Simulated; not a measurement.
Start from IrO2 in the rutile structure (space group P4_2/mnm, No. 136; a = 4.488 Å, c = 3.162 Å). Axes: x, y, z lie along a, b, c of the conventional cell.

Structures relaxed with DFT with r2SCAN, PAW potentials and a 500 eV plane-wave cutoff, scalar-relativistic without spin-orbit coupling, earlier PAW set.

Base:

Simulated powder pattern, Cu Kα1, λ = 1.54056 Å (kinematic, ideal powder, no thermal factors, no anomalous dispersion; the 8 strongest lines at most, above 2 %, up to 2θ = 90°):

```csv
2θ (°),I/Imax (%),hkl
28.10,100,(110)
34.68,98,(101)
40.15,29,(200)
54.08,70,(211)
65.75,17,(310)
65.96,19,(112)
69.45,19,(301)
83.38,17,(321)
```

One thing is altered: the symmetric strain tensor [-0.0010 -0.0092 0.0077; -0.0092 0.0026 0.0096; 0.0077 0.0096 -0.0050]; the atoms relax in the strained cell.

How do the reflections move or split?


Simulated powder pattern, Cu Kα1, λ = 1.54056 Å (kinematic, ideal powder, no thermal factors, no anomalous dispersion; the 8 strongest lines at most, above 2 %, up to 2θ = 90°):

```csv
2θ (°),I/Imax (%),hkl
27.81,100,(1 -1 0)
28.35,95,(110)
34.45,48,(011)
34.55,48,(101)
35.08,47,(1 0 -1)
35.10,47,(0 1 -1)
40.06,28,(020)
58.65,30,(002)
```

The indices refer to the base's conventional cell; one index is shown for lines that coincide. The space group is now P-1 (No. 2).

No phonon test of stability was made. No Hubbard U is applied, and correlation can decide whether such a compound is a metal. The final runs are not spin-polarised.
